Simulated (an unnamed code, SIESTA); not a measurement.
An unnamed-code input for a self-consistent single point of a (001) slab of La (cut from a parent of space group no. 194; 4 atoms in the cell) (DFT, PBE, plane waves, PAW files):

Unnamed-code input:
```yaml
# La
crystal:
  lattice:
    - [3.835412, 0.000000, 0.000000]
    - [-1.917706, 3.321564, 0.000000]
    - [0.000000, 0.000000, 23.031000]
  atoms:
    - { symbol: La, position: [0.001564, -0.001113, 0.697201] }
    - { symbol: La, position: [-0.002827, 0.007292, 0.432650] }
    - { symbol: La, position: [0.332612, 0.667004, 0.304129] }
    - { symbol: La, position: [0.668651, 0.326816, 0.566016] }
kpoints:
  mp_grid: { grid: [10, 10, 1] }
hamiltonian:
  xc: pbe
  pseudopotentials: { paw: { folder: ./paw }, kind: paw }
scf:
  occupations: { method: gaussian, width: 0.02 Ry }
output:
  forces: true
  eigenvalues: true
  stress: true
```

### Question
Give the SIESTA input for the same structure, mesh, smearing and functional.

### Answer
One input that does it (others would too):

```
# files in the folder: La.psml (PseudoDojo PBE standard)
SystemName  La
SystemLabel La

NumberOfAtoms                4
NumberOfSpecies              1
%block ChemicalSpeciesLabel
  1 57 La
%endblock ChemicalSpeciesLabel
LatticeConstant              3.835412 Ang
%block LatticeVectors
     1.000000000    0.000000000    0.000000000
    -0.500000000    0.866025345    0.000000000
     0.000000000    0.000000000    6.004830772
%endblock LatticeVectors
AtomicCoordinatesFormat      Fractional
%block AtomicCoordinatesAndAtomicSpecies
     0.001564000   -0.001113000    0.697201000  1
    -0.002827000    0.007292000    0.432650000  1
     0.332612000    0.667004000    0.304129000  1
     0.668651000    0.326816000    0.566016000  1
%endblock AtomicCoordinatesAndAtomicSpecies

XC.functional                GGA
XC.authors                   PBE
PAO.BasisSize                DZP
PAO.EnergyShift              0.005 Ry
MeshCutoff                   300 Ry
%block kgrid.MonkhorstPack
   10   0   0  0.0
    0  10   0  0.0
    0   0   1  0.0
%endblock kgrid.MonkhorstPack
OccupationFunction           MP
OccupationMPOrder            0
ElectronicTemperature        0.272 eV

MaxSCFIterations             150
SCF.Mixer.Method             Pulay
SCF.Mixer.Weight             0.1
SCF.Mixer.History            6
SCF.DM.Tolerance             1.0E-04
Diag.ParallelOverK           true
WriteForces                  true
```

Basis settings and potentials, where a program has them, do not carry over. This input uses DFT, GGA PBE, numerical atomic orbitals DZP, PseudoDojo PBE standard norm-conserving potentials (rewritten from UPF to PSML). The width in Ry is rounded to four decimals.

The starting cell comes from a database of computed structures (which also holds hypothetical and non-ambient phases and stackings), without a prior relaxation at this level. The slab is cut from that crystal, and its faces are unrelaxed. Its lattice was rescaled in the plane by a random factor within 2.5 % of one. For this run, on top of that: atoms moved at random.
